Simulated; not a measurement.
# AlN: band gap against strain

AlN (wurtzite, P6_3mc, 10.211 Å³/atom at rest, c along z) under a strain ε along c (axis z), the other axes held. LDA in a plane-wave DFT program (PAW, default set), 420 eV, 12×12×7 Γ-centred mesh, Fermi-Dirac smearing 0.05 eV; ions are relaxed within the symmetry of each cell. Gaps are the smallest over the k-mesh and a band path, without spin-orbit coupling; in all rows the valence edge lies at Γ and the conduction edge at Γ.

Here s stands for strain and Eg for gap.

```csv
strain (%),gap (eV)
0.00,4.416
0.60,4.395
1.20,4.371
1.80,4.345
3.00,?
```

Using a straight line, estimate the missing Eg at s = 3.00 from the other rows, showing the fit.

Means: s 0.90000, Eg 4.3818. About the means, the sum of products is -0.071100 and the sum of squares of s is 1.8000; the slope is their ratio. Least squares gives Eg = 4.4173 - 0.03950·s. Residuals (row less fit): -0.0013, 0.0014, 0.0011, -0.0012; standard error 0.0018 (degrees of freedom: 2). Over these rows the gap moves by -4.0 ± 0.1 eV per unit strain. At the withheld row, Eg = 4.4173 - 0.03950 × 3.0 = 4.2988 eV. The calculation gives 4.255 eV, 0.0438 eV below the prediction (27.2 % of the range of Eg in the table). The row lies outside the fitted rows, so this is an extrapolation. From the scatter of the fitted rows alone, a prediction at this place has a standard error of 0.0034 eV, so the miss is 12.9 times that.

One order more, fitted to all 6 runs of the series, follows each only within 0.010, which doesn't show a smooth law beside a scatter of 0.0018 in the fitted rows. The gap falls much faster past 1.80 % than before it. A likely cause is a change of order of the top valence states at Γ: stretching wurtzite AlN along c lowers the singlet that tops the valence band at rest against the doublet below it, and once they cross, the gap follows another state. A line fitted before such a crossing can't foresee it. Rows are the converged runs of the series near zero and its far end; series whose fitted rows scatter by over a few per cent of the range, as at a crossing or softening among them, aren't shown in this form. Most that stay on the fit to the last digits aren't either.
